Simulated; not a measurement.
Data:

```xyz
5
Lattice="3.9853 0.0666 0.0000 0.0666 3.9853 0.0000 0.0000 0.0000 3.9853" Properties=species:S:1:pos:R:3 pbc="T T T"
K      0.0000     0.0000     0.0000
Ta     2.0259     2.0259     1.9926
O      1.9926     0.0333     1.9926
O      0.0333     1.9926     1.9926
O      2.0259     2.0259     0.0000
```

No spin polarisation.

Computed with PBEsol (PAW, spin-orbit coupling left out). k-mesh 8×8×8 (Γ-centred); smearing 0.05 eV (Fermi–Dirac).

**Question.** Predict the stress (xx, yy, zz, yz, xz, xy; compression positive).

**Answer.** (0.05, 0.05, 0.03, 0.00, 0.00, -3.34) GPa.

**Question.** Predict the gap character.

**Answer.** Indirect, T → Γ.

**Question.** What smallest direct gap does the calculation give?

**Answer.** 2.61 eV.

Spin-orbit coupling, missing from the scalar runs, can matter with Ta. The cells carry an imposed strain or load. No phonon test of stability was made. The cell was made from KTaO₃ in the cubic perovskite structure (space group Pm-3m, No. 221) by this change: tensor shear ε_xy = +1.67 %.
